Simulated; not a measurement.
## MgSe: strain along the normal

MgSe (rock salt, Fm-3m, 19.588 Å³/atom at rest) under an equal strain ε in the (001) plane with the normal axis free, as in a coherent film. LDA in a plane-wave DFT program (PAW, default set), 420 eV, 11×11×11 Γ-centred mesh, Fermi-Dirac smearing 0.05 eV; ions are relaxed within the symmetry of each cell.

Here s stands for strain and y for normal strain.

```csv
strain (%),normal strain (%)
-3.00,?
-1.50,0.82
-1.00,0.54
-0.50,0.26
0.00,0.00
0.50,-0.26
1.00,-0.51
1.50,-0.77
```

The 7 complete rows are fitted with a straight line, y against s. Means: s 0, y 0.011. About the means, the sum of products is -3.6950 and the sum of squares of s is 7.0000; the slope is their ratio. Least squares gives y = 0.011 - 0.5279·s. Residuals (row less fit): 0.017, 0.001, -0.015, -0.011, -0.007, 0.007, 0.011; standard error 0.013 (degrees of freedom: 5). The slope, about -0.53, is the elastic response of the normal axis, −2C12/C11 for this plane.

Q: What does the fit predict for y at s = -3.00, and how far is the calculated value from it?

A: y = 0.011 - 0.5279 × (-3.0) = 1.595%. The calculation gives 1.67%, 0.075% above the prediction (3.1 % of the range of y in the table once this value is filled in). The row lies outside the fitted rows, so this is an extrapolation. From the scatter of the fitted rows alone, a prediction at this place has a standard error of 0.020%, so the miss is 3.8 times that.

One order more, fitted to all 13 runs of the series, follows each within 0.01, so the miss is the next term of a smooth law. Rows are the converged runs of the series near zero and its far end; series whose fitted rows scatter by over a few per cent of the range, as at a crossing or softening among them, aren't shown in this form. Most that stay on the fit to the last digits aren't either.
